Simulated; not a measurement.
A computed series for Mg2Si: pressure series

Take Mg₂Si (space group Fm-3m, No. 225; a = 6.338 Å) as the base.

Cell and atoms are relaxed at each pressure.

The values are results of r2SCAN (PAW, scalar-relativistic without spin-orbit coupling), not measurements.

Notes on the quantities. hole mass: degenerate bands, along [100].

| change | hole mass | electron mass | density |
|---|---|---|---|
| base | 0.17, 0.34, 0.34 mₑ (at Γ) | 0.56 mₑ along k, 0.19 mₑ across (at X) | 2.00 g/cm³ |
| pressure −2 GPa | ? | 0.56 mₑ along k, 0.20 mₑ across (at X) | 1.93 g/cm³ |
| pressure −1 GPa | 0.17, 0.34, 0.34 mₑ (at Γ) | 0.56 mₑ along k, 0.19 mₑ across (at X) | ? |
| pressure 0.9 GPa | 0.18, 0.34, 0.34 mₑ (at Γ) | 0.56 mₑ along k, 0.19 mₑ across (at X) | 2.03 g/cm³ |
| pressure 2.1 GPa | 0.18, 0.34, 0.34 mₑ (at Γ) | 0.56 mₑ along k, 0.19 mₑ across (at X) | 2.07 g/cm³ |
| pressure 4.5 GPa | 0.19, 0.34, 0.34 mₑ (at Γ) | 0.57 mₑ along k, 0.19 mₑ across (at X) | 2.14 g/cm³ |
| pressure 9 GPa | 0.21, 0.34, 0.34 mₑ (at Γ) | 0.57 mₑ along k, 0.18 mₑ across (at X) | 2.26 g/cm³ |
| pressure 15 GPa | ? | 0.57 mₑ along k, 0.18 mₑ across (at X) | 2.40 g/cm³ |
| pressure 22.5 GPa | ? | 0.58 mₑ along k, 0.17 mₑ across (at X) | 2.55 g/cm³ |
| pressure 30 GPa | – | – | 2.68 g/cm³ |

### Question
Fill in the withheld entries from the trend.

### Answer

- pressure −2 GPa, hole mass: 0.16, 0.34, 0.34 mₑ (at Γ)
- pressure −1 GPa, density: 1.97 g/cm³
- pressure 15 GPa, hole mass: 0.22, 0.34, 0.34 mₑ (at Γ)
- pressure 22.5 GPa, hole mass: 0.24, 0.34, 0.34 mₑ (at Γ)

The levels and masses belong to the bands next to the band gap. Load acts through the strain it causes; cell and atoms are relaxed under it. Masses are band curvatures over ±0.01 Å⁻¹ around the edge. Along k means along the line from Γ to the band edge. Stability against distortions was not tested. Competing high-pressure phases were not computed. All final runs are without spin polarisation.
